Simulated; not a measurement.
Cell of (Si)7/(ZnS)7 zinc blende (110) superlattice on Si +1.0%, with its geometry taken from a PBE run:

```xyz
28
Lattice="3.9077 0.0000 0.0000 0.0000 5.5220 0.0000 0.0000 0.0000 26.8692" Properties=species:S:1:pos:R:3 pbc="T T T"
Si     0.0000    -0.0912     0.0401
Si     1.9539     1.2577    -0.0059
Si     1.9539     2.5736     1.9483
Si     0.0000     3.9393     1.9039
Si     0.0000    -0.1741     3.8382
Si     1.9539     1.1947     3.8628
Si     1.9539     2.5838     5.7758
Si     0.0000     3.9536     5.7758
Si     0.0000    -0.1741     7.7133
Si     1.9539     1.1947     7.6887
Si     1.9539     2.5736     9.6032
Si     0.0000     3.9393     9.6476
Si     0.0000    -0.0912    11.5114
Si     1.9539     1.2577    11.5574
Zn     1.9539     2.7834    13.3788
S      0.0000     4.2803    13.4618
Zn     0.0000     0.2219    15.3891
S      1.9539     1.5648    15.4252
Zn     1.9539     2.9665    17.3143
S      0.0000     4.3245    17.2907
Zn     0.0000     0.2014    19.2104
S      1.9539     1.5596    19.2104
Zn     1.9539     2.9665    21.1065
S      0.0000     4.3245    21.1300
Zn     0.0000     0.2219    23.0317
S      1.9539     1.5648    22.9956
Zn     1.9539     2.7834    25.0419
S      0.0000     4.2803    24.9590
```

Calculation: HSE06 (plane waves to 420 eV, PAW). No spin–orbit coupling. Its k-point mesh 4×3×1, Fermi–Dirac width 0.01 eV. HSE06 ran on meshes of its own (4×3×1); its edges and gaps are taken over the mesh and over extra points off it, mostly where PBE has its edges.

Give the plane-averaged electrostatic potential energy of an electron along the normal (the smooth PAW potential), about its mean over the cell.


```
z (Å) | V (eV)
    0.000 |  -4.73
    0.299 | ##### -3.17
    0.448 | ########### -1.37
    0.746 | ####################### 2.40
    0.896 | ########################## 3.29
    1.194 | ####################### 2.41
    1.343 | ################# 0.68
    1.642 | ##### -3.16
    1.791 | # -4.35
    2.090 | ## -4.17
    2.239 | ###### -2.83
    2.538 | ################### 1.11
    2.687 | ######################## 2.73
    2.985 | ########################## 3.34
    3.135 | ####################### 2.33
    3.433 | ########## -1.55
    3.583 | ##### -3.31
    3.881 |  -4.71
    4.030 | ## -4.07
    4.329 | ############# -0.71
    4.478 | ################### 1.32
    4.777 | ########################## 3.49
    4.926 | ########################## 3.29
    5.225 | ################ 0.29
    5.374 | ########## -1.75
    5.672 | # -4.51
    5.822 |  -4.69
    6.120 | ####### -2.47
    6.269 | ############## -0.50
    6.568 | ######################### 2.97
    6.717 | ########################### 3.50
    7.016 | ###################### 2.01
    7.165 | ################ 0.08
    7.464 | #### -3.61
    7.613 | # -4.56
    7.911 | ### -3.84
    8.061 | ######## -2.28
    8.359 | ##################### 1.69
    8.509 | ######################### 3.06
    8.807 | ######################### 3.12
    8.956 | ##################### 1.82
    9.255 | ######## -2.14
    9.404 | ### -3.74
    9.703 |  -4.60
    9.852 | ### -3.71
   10.151 | ############### -0.10
   10.300 | ##################### 1.82
   10.598 | ########################## 3.39
   10.748 | ######################## 2.86
   11.046 | ############# -0.59
   11.196 | ####### -2.53
   11.494 |  -4.70
   11.643 | # -4.50
   11.942 | ########## -1.71
   12.091 | ################ 0.36
   12.390 | ########################## 3.45
   12.539 | ########################### 3.59
   12.838 | #################### 1.36
   12.987 | ############### -0.21
   13.285 | ######### -2.09
   13.435 | ######## -2.24
   13.733 | ############ -1.12
   13.882 | ################ 0.13
   14.181 | ########################## 3.42
   14.330 | ############################## 4.45
   14.629 | ########################### 3.60
   14.778 | ###################### 2.05
   15.077 | ############ -1.09
   15.226 | ######### -1.97
   15.524 | ######## -2.15
   15.674 | ########## -1.51
   15.972 | ################### 1.20
   16.122 | ######################## 2.85
   16.420 | ############################ 4.09
   16.569 | ######################### 3.05
   16.868 | ############### -0.17
   17.017 | ########### -1.37
   17.316 | ######## -2.28
   17.465 | ######### -2.01
   17.764 | ################ 0.10
   17.913 | ##################### 1.76
   18.211 | ############################# 4.18
   18.361 | ############################ 3.95
   18.659 | ################### 1.04
   18.808 | ############## -0.52
   19.107 | ######## -2.22
   19.256 | ######## -2.31
   19.555 | ############ -1.01
   19.704 | ################# 0.40
   20.003 | ########################### 3.56
   20.152 | ############################# 4.24
   20.450 | ####################### 2.40
   20.600 | ################## 0.72
   20.898 | ########## -1.77
   21.048 | ######## -2.23
   21.346 | ########## -1.70
   21.495 | ############# -0.69
   21.794 | ####################### 2.47
   21.943 | ########################### 3.80
   22.242 | ########################## 3.39
   22.391 | ##################### 1.86
   22.690 | ############ -1.13
   22.839 | ######### -1.96
   23.137 | ######## -2.15
   23.287 | ########## -1.50
   23.585 | #################### 1.37
   23.734 | ######################### 3.06
   24.033 | ############################## 4.58
   24.182 | ############################ 3.92
   24.481 | ################## 0.74
   24.630 | ############# -0.70
   24.929 | ######## -2.17
   25.078 | ######## -2.20
   25.377 | ############# -0.73
   25.526 | ################## 0.74
   25.824 | ########################## 3.38
   25.974 | ########################### 3.63
   26.272 | ################### 1.15
   26.421 | ############ -0.93
   26.720 | ## -4.19
```
